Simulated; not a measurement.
# H on the (111) surface of germanium (H on every top atom; a constructed slab, bottom: 1 H on 1 bottom sites), one in a cell of 57 Å², started at the site 'top H'

Calculation: PBE (plane waves to 420 eV, PAW).

Model: 41-atom slab, 13.8 Å thick at the start with caps and adatoms under the adsorbate (thin: gaps and levels are the slab's own), 3x3x1 mesh, Fermi-Dirac 0.01 eV, dipole correction, 20 atoms held, the rest relaxed; held to the start's symmetry, so lower structures may exist; spin-polarised, ending with about 0.6 μB a cell, a value that depends on the mesh; orders that need a larger cell were not tried, no spin-orbit, no U, no dispersion correction. The slab shows no gap over 0.04 eV on its mesh. At the end no Ge atom lies within bonding distance of the adsorbate. In PBE it is, or lies within 0.03 eV of, the lowest of the starts that converged.

The energy of the end state, in which the adsorbate took H from the surface and left as H2, against ½ H2(g) is 0.66 eV. The work function of the top face comes out as 4.81 eV and the change of the step from the bottom to the top vacuum level, against the clean slab is 0.32 eV. The energy released by relaxation is 1.20 eV. The height of the binding atom over the H atoms left on the top face is 2.887 Å and the largest move of a host atom is 2.12 Å, that of the surface H that left in the H2. The cost is about 60 core-minutes (a rough figure).

A negative adsorption energy means that the adsorbate is more stable on the surface than in its reference.
